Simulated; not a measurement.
# The (100) surface of silicon, 2 pairs of surface atoms bonded, Ge on one of 4 atoms of the third shell, Cl on every dangling bond (bottom of the slab: built like the top, H on every dangling bond, free)

All values below come from PBE (plane waves to 420 eV, PAW).

Model: 48-atom slab, 15.8 Å thick at the start with caps and adatoms, 4x4x1 mesh, Fermi-Dirac 0.025 eV, dipole correction, 8 atoms held, the rest relaxed; start symmetry kept, larger cells not searched; no spin, no spin-orbit, no U. In PBE it lies 0.02 eV a 1x1 cell over the lowest computed structure of the same composition (2 pairs of surface atoms bonded, Ge on one of 4 atoms under the surface, Cl on every dangling bond).

```
Quantity                                                                         Result
-----------------------------------------------  --------------------------------------
gap of the slab on its k-mesh                                                   0.94 eV
highest filled level below the top vacuum level                                 5.95 eV
energy released by relaxation                                                   2.08 eV
cost                                             about 30 core-minutes (a rough figure)
```
